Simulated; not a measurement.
Start of a relaxation of TiSe2 on PtS2 (PtS2 octahedral (1T); TiSe2 octahedral (1T); facing Se atop S, which symmetry holds and which is mostly a maximum against sliding; layers strained to one cell):

```xyz
6
Lattice="3.5413 0.0000 0.0000 -1.7707 3.0669 0.0000 0.0000 0.0000 26.6600" Properties=species:S:1:pos:R:3 pbc="T T T"
S      1.7707     1.0223     9.0000
Pt     0.0000     0.0000    10.2300
S      0.0000     2.0446    11.4600
Se     0.0000     2.0446    14.5600
Ti     1.7707     1.0223    16.1100
Se     0.0000     0.0000    17.6600
```

Calculation: PBE+D3(BJ) (plane waves to 420 eV, PAW). Scalar-relativistic, without spin–orbit coupling; the runs are not spin-polarised. Its k-point mesh 15×15×1, Fermi–Dirac width 0.05 eV. A dipole correction is on.

Held fixed: the whole cell; free forces relaxed under 0.012 eV/Å.

What does it relax into, and how much energy is released?

The energy falls by 0.047 eV, and the end has space group P3m1, which the start had and the run cannot lower; the largest move of an atom within the cell is 0.196 Å (Se4).

```xyz
6
Lattice="3.5413 0.0000 0.0000 -1.7707 3.0669 0.0000 0.0000 0.0000 26.6600" Properties=species:S:1:pos:R:3 pbc="T T T"
S      1.7707     1.0223     8.8089
Pt     0.0000     0.0000    10.0513
S      0.0000     2.0446    11.2888
Se     0.0000     2.0446    14.7556
Ti     1.7707     1.0223    16.2853
Se     0.0000     0.0000    17.8302
```
